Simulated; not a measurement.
TaS2: pressure series

Consider TaS2 (space group R3m, No. 160; a = 3.315 Å, c = 34.870 Å (hexagonal axes); a cell from a computed database, its experimental status unchecked; layered, stacked along the Cartesian z axis).

Cell and atoms are relaxed at each pressure.

Level of theory: Kohn–Sham DFT with the PBE-D3(BJ) functional, run with PAW and 420 eV plane waves, no spin-orbit coupling, earlier PAW set.

Notes on the quantities. enthalpy: H = E + PV relative to the base's energy.

```csv
case,lattice parameter a,enthalpy
base,3.315 Å,–
pressure −2 GPa,3.341 Å,-0.24 eV/atom
pressure −1 GPa,3.328 Å,-0.12 eV/atom
pressure 0.3 GPa,3.312 Å,+0.03 eV/atom
pressure 0.7 GPa,3.308 Å,+0.08 eV/atom
pressure 1.5 GPa,3.299 Å,+0.17 eV/atom
pressure 3 GPa,3.284 Å,+0.34 eV/atom
pressure 5 GPa,3.264 Å,+0.55 eV/atom
pressure 7.5 GPa,3.242 Å,+0.81 eV/atom
pressure 10 GPa,3.221 Å,+1.07 eV/atom
```

Load acts through the strain it causes; cell and atoms are relaxed under it. No phonon test of stability was made. Competing high-pressure phases were not computed. The final runs are not spin-polarised. TaS2 has a high density of states at the Fermi level and may be magnetic at this level.
